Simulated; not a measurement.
**K: response to strain**

Start from K in the bcc (W type) structure (space group Im-3m, No. 229; relaxed with 0.1 eV smearing).

```
K
1.0
   -2.60731     2.60731     2.60731
    2.60731    -2.60731     2.60731
    2.60731     2.60731    -2.60731
K
1
Direct
  0.00000   0.00000   0.00000
```

Cartesian axes are those of the cell as printed.

Strains are applied to the cell and any free atomic positions relax.

Computed with an electronic-structure code, PBEsol, PAW, cutoff 420 eV, spin-orbit coupling left out.

Notes on the quantities. energy relative to the base: free energy F.

| case | energy relative to the base | volume per atom |
|---|---|---|
| base | 0 meV/atom | 70.90 Å³ |
| tensor shear ε_xy = +0.29 % | 0.0 meV/atom | 70.90 Å³ |
| tensor shear ε_xy = +2.00 % | … | 70.87 Å³ |
| tensor shear ε_xy = +1.43 % | +0.5 meV/atom | 70.88 Å³ |
| tensor shear ε_xy = +0.86 % | +0.2 meV/atom | 70.89 Å³ |
| tensor shear ε_xy = +1.14 % | +0.3 meV/atom | 70.89 Å³ |
| tensor shear ε_xy = +1.71 % | +0.7 meV/atom | 70.88 Å³ |
| tensor shear ε_xy = +0.57 % | +0.1 meV/atom | 70.90 Å³ |

Question: What belongs in the blanks?

Answer: 
- tensor shear ε_xy = +2.00 %, energy relative to the base: +1.0 meV/atom

Stability against distortions other than this shear was not tested.
